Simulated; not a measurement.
The parent structure is HfO2 in the fluorite structure (space group Fm-3m, No. 225; a = 5.044 Å).

The other end (x = 1) is ZrO₂ in the fluorite structure (space group Fm-3m, No. 225): 10.82 Å³/atom, gap 3.33 eV; this end may not be an ambient phase.

Calculations: DFT with PBEsol, PAW potentials and a 420 eV plane-wave cutoff, no SOC.

For the base:

```
Property           Result
---------------  --------
Volume per atom  10.69 Å³
```

Now apply this change: a fraction x = 0.25 of the Hf sites is given to Zr, ordered in a cell of 12 atoms (symmetry I4/mmm), with cell and atoms relaxed from a symmetric start; the relaxed cell keeps that symmetry.

Starting cell:

```
CELL_PARAMETERS angstrom
      0.00000    -5.04889     0.00000
      0.00000     0.00000    -5.04889
      5.04889     2.52444     2.52444
ATOMIC_POSITIONS crystal
  Hf 0.00000 0.00000 0.00000
  Zr 0.50000 0.50000 0.00000
  Hf 0.75000 0.25000 0.50000
  Hf 0.25000 0.75000 0.50000
  O  0.87500 0.87500 0.25000
  O  0.37500 0.37500 0.25000
  O  0.62500 0.12500 0.75000
  O  0.12500 0.62500 0.75000
  O  0.62500 0.62500 0.75000
  O  0.12500 0.12500 0.75000
  O  0.37500 0.87500 0.25000
  O  0.87500 0.37500 0.25000
```

Question: Estimate the effect on the mean first-shell distances.

Answer: The mean first-shell distances comes out as Hf–O 2.184 Å (end compound 2.184 Å), Zr–O 2.192 Å (end compound 2.193 Å).

Question: What happens to the volume per atom?

Answer: The volume per atom grows by 0.032 Å³ (10.69 Å³ → 10.73 Å³).

These are small ordered cells, not random alloys; other orderings at the same x differ. With Hf present, leaving out spin-orbit coupling can change the band edges. Whether these cells are dynamically stable was not tested; cubic HfO2 and ZrO2 are known to be unstable to oxygen displacements at low temperature, which the symmetric start leaves out. This is not the structure that HfO2 has at room temperature and ambient pressure. This is not the structure that ZrO2 has at room temperature and ambient pressure.
